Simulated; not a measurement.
# SnTe, response to strain

Consider SnTe in the rock salt structure (space group Fm-3m, No. 225; a = 6.409 Å).

Strains are applied to the cell and any free atomic positions relax.

The values are results of PBE (PAW, no spin-orbit coupling), not measurements.

Candidates:
(a) isotropic strain +1.50 %
(b) isotropic strain +3.00 %
(c) isotropic strain +1.00 %
(d) isotropic strain −0.50 %
(e) isotropic strain +2.50 %

For the base:

| Item | Result |
|---|---|
| Band gap | 0.05 eV |

Task: Order them by band gap, highest first.

Result: (b) isotropic strain +3.00 % (0.28 eV), (e) isotropic strain +2.50 % (0.24 eV), (a) isotropic strain +1.50 % (0.17 eV), (c) isotropic strain +1.00 % (0.13 eV), (d) isotropic strain −0.50 % (0.01 eV)

Spin-orbit coupling, left out here, can change these small gaps and their order under strain. Whether these cells are dynamically stable was not tested. All final runs are without spin polarisation. The small gap of SnTe can change with the level of theory.
